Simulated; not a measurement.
Consider ZnS in the zinc blende structure (space group F-43m, No. 216).

```yaml
crystal:
  lattice:
    - [0.00000, 2.72172, 2.72172]
    - [2.72172, 0.00000, 2.72172]
    - [2.72172, 2.72172, 0.00000]
  atoms:
    - { symbol: Zn, position: [0.00000, 0.00000, 0.00000] }
    - { symbol: S, position: [0.25000, 0.25000, 0.25000] }
```

Cartesian axes are those of the cell as printed.

The values are results of PBE (PAW; 420 eV plane waves; scalar-relativistic without spin-orbit coupling), not measurements.

The change: uniaxial strain ε_zz = +0.50 %, all other strain components held at zero, atoms relaxed at fixed cell.

### Question
Predict the stress tensor and what it implies for the stiffness.

### Answer
Stress of the strained cell less that of the base (GPa, compression positive):
```
  -0.27    0.00    0.00
   0.00   -0.27    0.00
   0.00    0.00   -0.48
```

Then −Δσ_ii/ε with ε = 0.0050 gives relaxed-ion elastic constants: C33 ≈ 96 GPa, C13 ≈ 55 GPa and C23 ≈ 55 GPa.

Stability against distortions was not tested.
